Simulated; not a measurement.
Magnetic orders in SrVO3

Take SrVO$_{3}$ in the cubic perovskite structure (space group Pm-3m, No. 221; a = 3.858 Å) as the base.

Each order is relaxed in cell and atoms; arrows give the starting signs on the magnetic atoms.

Calculations: DFT with PBE, PAW potentials and a 420 eV plane-wave cutoff, scalar-relativistic without spin-orbit coupling.

Notes on the quantities. space group: of the atoms, moments ignored.

```json
[
 {"case": "base", "shortest interatomic distance": "1.929 Å", "space group": "Pm-3m (No. 221)"},
 {"case": "non-magnetic", "shortest interatomic distance": "1.929 Å", "space group": "Pm-3m (No. 221)"},
 {"case": "↑↓ start, q = (1/2, 1/2, 1/2), 10 atoms", "shortest interatomic distance": "1.929 Å", "space group": "Pm-3m (No. 221)"},
 {"case": "↑↓ start, q = (0, 1/2, 1/2), 10 atoms", "shortest interatomic distance": "1.928 Å", "space group": "Pm-3m (No. 221)"}
]
```

Whether these cells are dynamically stable was not tested. Starting moments died away, wholly or in part, for the base, ↑↓ start, q = (1/2, 1/2, 1/2), 10 atoms and ↑↓ start, q = (0, 1/2, 1/2), 10 atoms; another magnetic solution may exist. No Hubbard U is applied, and correlation can decide whether such a compound is a metal. All final runs are without spin polarisation, so the four rows show the same non-magnetic state, and the 0.001 Å between them is numerical noise, not an effect of magnetic order. An odd electron count without spin: SrVO3.
